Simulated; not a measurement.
Base system: GaAs in the rock salt structure (space group Fm-3m, No. 225; a = 5.330 Å; a hypothetical phase, not in the database extracts checked; relaxed with 0.1 eV smearing). Axes: x, y, z lie along the cube axes.

The values are results of plane-wave PAW DFT at the r2SCAN level (unnamed code 500 eV), spin-orbit coupling left out, earlier PAW set, not measurements.

For the base:

```
Item                             Value
-----------------------------  -------
Shortest interatomic distance  2.665 Å
```

One thing is altered: the cell is compressed by 1.26 % along x with no lateral relaxation, atoms relaxed at fixed cell.

### Question
What does the calculation give for the energy relative to the base after the change?

### Answer
The energy grows by 1.5 meV/atom.

The cells carry an imposed strain or load. No phonon test of stability was made. All final runs are without spin polarisation.
